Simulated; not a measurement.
Coverage and cell size: F on the 1x1 (111) surface of fcc Pt, one adsorbate a cell, in each cell the lowest of the starts that converged. Energies against ½ F2(g), without dispersion, zero-point or thermal terms; small cells hold the layer to their symmetry. A negative adsorption energy means that the adsorbate is more stable on the surface than in its reference.

Level of theory: PBE (plane waves to 420 eV, PAW).

| area an adsorbate, end state | atoms | E_ads (eV) | height (Å) | Δ work function (eV) | rough cost |
|---|---|---|---|---|---|
| 7 Å², bonded to Pt | 5 | -1.58 | 1.91 | 3.35 | about 40 core-seconds (a rough figure) |
| 14 Å², bonded to Pt | 9 | -1.68 | 1.98 | 2.36 | about 13 core-minutes (a rough figure) |
| 27 Å², bonded to Pt | 17 | [?] | 2.04 | 1.47 | around 6 core-minutes (rough) |

Problem. Some entries are withheld; supply them.

Solution. 
- 27 Å², bonded to Pt, E_ads (eV): -1.77
